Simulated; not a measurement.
A computed series for Cd: response to strain

Take Cd in the hcp (Mg type) structure (space group P6_3/mmc, No. 194; a = 3.029 Å, c = 5.759 Å; relaxed with 0.1 eV smearing) as the base.

Strains are applied to the cell and any free atomic positions relax.

Level of theory: DFT with PBE, PAW potentials and a 420 eV plane-wave cutoff, without spin-orbit coupling.

Notes on the quantities. pressure: mean of the normal stresses, compression positive; energy relative to the base: free energy F.

```tsv
case	pressure	energy relative to the base	volume per atom
base	0.0 GPa	0 meV/atom	22.89 Å³
isotropic strain −3.00 %	5.3 GPa	+30 meV/atom	20.89 Å³
isotropic strain −2.50 %	4.2 GPa	+20 meV/atom	21.21 Å³
isotropic strain −1.50 %	2.3 GPa	___	21.87 Å³
isotropic strain −1.00 %	1.5 GPa	+3.0 meV/atom	22.21 Å³
isotropic strain +0.50 %	___	+0.7 meV/atom	23.23 Å³
isotropic strain +1.00 %	-1.2 GPa	+2.7 meV/atom	23.58 Å³
isotropic strain +1.50 %	-1.7 GPa	___	23.93 Å³
isotropic strain +2.50 %	-2.5 GPa	+15 meV/atom	24.65 Å³
isotropic strain +3.00 %	-2.9 GPa	+21 meV/atom	25.01 Å³
```

Question: Complete the table.

Answer: 
- isotropic strain −1.50 %, energy relative to the base: +6.9 meV/atom
- isotropic strain +0.50 %, pressure: -0.6 GPa
- isotropic strain +1.50 %, energy relative to the base: +5.8 meV/atom

No phonon test of stability was made.
